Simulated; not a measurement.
5 layers of TaS2, started at antiparallel, shifted by (2/3,1/3) (TaS2 trigonal-prismatic (1H); facing atoms over hollows or bridges)

Method: PBE+D3(BJ) (plane waves to 420 eV, PAW). No spin–orbit coupling; the runs are not spin-polarised. Its k-point mesh 12×12×1, Fermi–Dirac width 0.05 eV. A dipole correction is on.

```
Quantity                                                                        Value
-----------------------------------------------------------  ------------------------
gap between facing atomic planes                             2.75, 2.75, 2.75, 2.75 Å
step of the vacuum level across the stack (top less bottom)                   0.00 eV
work functions of the lower and upper faces                          5.97 and 5.97 eV
```

```
CELL_PARAMETERS angstrom
      3.31285     0.00000     0.00000
     -1.65642     2.86901     0.00000
      0.00000     0.00000    46.10000
ATOMIC_POSITIONS crystal
  S  0.66667 0.33333 0.21122
  Ta 0.33333 0.66667 0.24536
  S  0.66667 0.33333 0.27912
  S  0.00000 0.00000 0.33877
  Ta 0.33333 0.66667 0.37268
  S  0.00000 0.00000 0.40654
  S  0.66667 0.33333 0.46612
  Ta 0.33333 0.66667 0.50000
  S  0.66667 0.33333 0.53389
  S  0.00000 0.00000 0.59345
  Ta 0.33333 0.66667 0.62732
  S  0.00000 0.00000 0.66122
  S  0.66667 0.33333 0.72088
  Ta 0.33333 0.66667 0.75464
  S  0.66667 0.33333 0.78878
```
